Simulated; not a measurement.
Data:

```xyz
4
Lattice="4.1589 0.0000 0.0000 -2.0795 3.6018 0.0000 0.0000 0.0000 6.6556" Properties=species:S:1:pos:R:3 pbc="T T T"
Cd     0.0000     2.4012    -0.0181
Cd     2.0795     1.2006     3.3097
S      0.0000     2.4012     2.5139
S      2.0795     1.2006     5.8417
```

These are PBE with spin-orbit coupling, rigid bands (plane waves, PAW) values and carry that method's errors. Condition of this run: biaxial stress in the c plane of -0.8 GPa (compression positive) (the target of the relaxation). Cell: cell and atoms relaxed with PBEsol, then loaded as said.

Task: Predict the hole conductivity mass (n e² τ/σ) at 300 K, by direction if it differs.

Result: 1.37 (x), 1.37 (y), 1.23 (z) mₑ.

Task: What conductivity effective mass do dilute electrons have at 300 K?

Result: 0.147 (x), 0.147 (y), 0.140 (z) mₑ.

Task: And the band gap?

Result: 1.22 eV at this level; semilocal functionals usually fall short of the measured gap.

Rigid bands, one relaxation time for all states, no polarons. Geometry: cell and atoms relaxed with PBEsol.
